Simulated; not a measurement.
Start from CrCuO2 (space group R-3m, No. 166; ferromagnetic).

```xyz
4
Lattice="1.5064 0.8697 5.7039 -1.5064 0.8697 5.7039 0.0000 -1.7394 5.7039" Properties=species:S:1:pos:R:3 pbc="T T T"
Cu     0.0000     0.0000     0.0000
Cr     0.0000     0.0000     8.5559
O      0.0000     0.0000     1.8556
O      0.0000     0.0000    15.2562
```

Cartesian axes are those of the cell as printed.

The values are results of plane-wave PAW DFT at the PBE level (unnamed code 420 eV), no spin-orbit coupling, not measurements.

For the base:

- Magnetic state: ferromagnetic
- Band gap: 1.08 eV
- Smallest direct gap: 1.29 eV

Now apply this change: strain tensor (xx, yy, zz, yz, xz, xy) = (+1.06, −0.82, −1.00, −0.02, −0.37, +0.69) %, atoms relaxed at fixed cell.

Task: How does this affect the energy relative to the base, magnetic state, band gap and smallest direct gap?

Result: The energy grows by 2.9 meV/atom; the magnetic state remains ferromagnetic; the band gap hardly moves (1.08 eV against 1.07 eV); the smallest direct gap goes up by 0.04 eV to 1.33 eV.

Semilocal Kohn–Sham gaps tend to fall short of experiment. Whether these cells are dynamically stable was not tested. No Hubbard U is applied and the magnetic state is the run's own (CrCuO2 ferromagnetic); small cells can't hold the antiferromagnetic order that many such compounds have, so gaps and moments can be off.
